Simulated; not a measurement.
Where the default PAW files enter, the runs use the earlier of the program's two default sets.

```
La2O3
1.0
    3.93078     0.00000     0.00000
    0.00000     6.11195     0.00000
    1.96539     0.00000     3.40416
La O
2 3
Direct
  0.66667   0.24624   0.66667
  0.33333   0.75376   0.33333
  0.66667   0.64589   0.66667
  0.33333   0.35411   0.33333
  0.00000   0.00000   0.00000
```

Space group of this cell: P-3m1. The cell is taken as given; by r2SCAN its mean pressure is 0.6 GPa.

The current runs along the normal of the first two printed vectors, the (100) plane. All runs by the program, plane waves and PAW, without spin-orbit coupling; the base is r2SCAN. The decay constant κ was sampled on an energy grid of about 0.2 eV, so its small changes with strain shouldn't be read as trends.

```csv
run,mean pressure (GPa),gap (eV),mid-gap κ (1/Å)
base,0.6,4.26,0.408
all lengths scaled by 0.98,10.4,4.26,0.401
all lengths scaled by 1.02,-6.8,4.19,0.400
lda in place of r2scan,-6.3,?,?
"lengths across the current scaled by 0.98, ions clamped",6.6,4.21,0.408
"lengths across the current scaled by 1.02, ions clamped",-4.3,4.23,0.404
"lengths along the current scaled by 0.97, ions clamped",5.7,?,0.398
"lengths along the current scaled by 1.03, ions clamped",-3.5,?,0.405
pbesol in place of r2scan,-3.0,3.78,0.380
```

Question: Complete the blanks.

Answer: 
- lda in place of r2scan, gap (eV): 3.75
- lda in place of r2scan, mid-gap κ (1/Å): 0.377
- lengths along the current scaled by 0.97, ions clamped, gap (eV): 4.28
- lengths along the current scaled by 1.03, ions clamped, gap (eV): 4.17
